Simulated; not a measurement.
For ZrGeS (P4/nmm, No. 129, 6 atoms in the cell; start mp-4997), PBE (plane waves, PAW) gives:

| Property | Value |
|---|---|
| lattice constant a | 3.650 Å |
| lattice parameter c | 8.083 Å |
| cohesive energy | 5.49 eV/atom |

Task: What does r²SCAN (PAW) give for the same quantities?

Result: 
- lattice constant a: 3.639 Å (drops by 0.3 %)
- lattice parameter c: 8.069 Å (shrinks by 0.2 %)
- cohesive energy: 5.48 eV/atom (is nearly the same)

Changes are worked out from the printed values.

Unless a cell is named, each level is at its own relaxed cell (PBE 17.95, r²SCAN 17.81 Å³/atom).

Caveats: the relaxation could not lower the start's symmetry, so the cell can be a saddle point above a distorted one (PBE, r²SCAN). The program's density-functional and Hartree–Fock values are scalar-relativistic unless marked +SOC, with PAW data made under PBE.

A start named mp-… is a Materials Project structure, which need not be a measured phase.
